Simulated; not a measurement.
Amorphous Si$_{24}$O$_{47}$Cl$_{2}$, 73 atoms at 2.23 g/cm³, one PBE-relaxed geometry, zone centre. Methods: PBE, scalar-relativistic without spin-orbit coupling; r2SCAN, scalar-relativistic without spin-orbit coupling; HSE06, scalar-relativistic without spin-orbit coupling. Plane waves to 420 eV (r2SCAN 500 eV); exact exchange is cut at the cell's faces. At PBE the levels at the filled edge of the gap are localised (band-tail or defect states), and the nearest spread-out levels lie 5.1 eV apart at the zone centre. All rungs ran without spin polarisation.

A CHGNet melt-quench gave the starting glass, which DFT then relaxed. Oxygen atoms were pushed apart under 1.9 Å during the dynamics, to hinder bonds among them. The hot cell started wider than the set density and was brought back towards it in steps. It is the lowest in DFT energy of 2 quenches. It is a model cell: composition and starting density were chosen by hand, and all elements were melted together. No dispersion term was used. Its density started from a set value of 2.21 and ended at 2.23 g/cm³. The quench (nominally 480 K/ps over its main leg) was far faster than any real one, so the model tends to hold more defects than a real film. One small periodic cell is one sample of the glass; other quenches scatter about these values. Volume and shape were free in the relaxation.

The relaxation ran on the zone centre alone. At PBE the level gap is 4.20 eV on a 2×2×2 Γ-centred mesh, and the spacing at the zone centre alone 4.20 eV.

Q: What zone-centre spacing does r2SCAN give, roughly?

A: 4.85 eV (+0.65 eV against PBE).

Q: What zone-centre spacing does HSE06 give, roughly?

A: 5.98 eV (+1.78 eV against PBE).

The highest filled and the lowest empty state spread over these numbers of atoms (participation numbers): PBE: 4.1 and 28.6; r2SCAN: 4.1 and 29.4; HSE06: 4.1 and 31.0.
